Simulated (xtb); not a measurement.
xtb 6.7.1, GFN2-xTB: Y(Br)(acac)2 (CC1=CC(C)=[O]->[Y]2([Br])([O]1)[O]C(C)=CC(C)=[O]->2), 30 atoms. The geometry is a generated start, not checked to be a minimum at this level.

```yaml
run_flags: --grad
method: GFN2-xTB
"--acc": 1 (default)
"--etemp (K)": 300 (default)
basis_functions: 90
valence_electrons: 88
```

```xyz
30

Y     -0.1972    -0.3655     0.4167
Br    -1.0813    -1.9512     2.1380
C      2.2718    -3.1047    -2.0015
C      1.9821    -2.0361    -0.9774
C      3.0265    -1.5566    -0.1766
C      2.8493    -0.5765     0.8070
C      4.0350    -0.1431     1.6317
O      1.7375    -0.0196     1.0662
O      0.7819    -1.6287    -0.8995
H      3.3343    -3.3016    -2.0947
H      1.7564    -4.0173    -1.7062
H      1.8631    -2.7964    -2.9630
H      4.0118    -1.9710    -0.3168
H      3.8859    -0.4786     2.6573
H      4.9656    -0.5494     1.2509
H      4.0817     0.9448     1.6479
C     -3.8845     0.3560    -1.8857
C     -2.7917     0.6480    -0.8882
C     -2.9111     1.7666    -0.0545
C     -1.9504     2.1138     0.9035
C     -2.1805     3.3321     1.7631
O     -0.8817     1.4598     1.1111
O     -1.8102    -0.1569    -0.8628
H     -4.5794     1.1837    -1.9797
H     -3.4362     0.1307    -2.8523
H     -4.4231    -0.5328    -1.5594
H     -3.7887     2.3852    -0.1497
H     -1.2691     3.9272     1.7921
H     -3.0074     3.9339     1.4017
H     -2.3901     3.0040     2.7807
```

Charge 0 and multiplicity 1 are set for this test and not shown to be the ground state.

One run each on 1 thread. Values of broydamp tried: 0.02, 0.05, 0.1, 0.2, 0.4 (default), 0.6, 0.8, 1.

Task: Predict the course of the SCC iterations along this series.

Result: Fewest SCC iterations, within one of each other: 0.1 with 19, 0.2 with 20. The count rises to 30 at 0.02. All converge to one solution.

```tsv
broydamp	SCC iterations	end
0.02	30	same solution
0.05	27	same solution
0.1	19	same solution
0.2	20	same solution
0.4 (default)	22	same solution
0.6	23	same solution
0.8	24	same solution
1	25	same solution
```
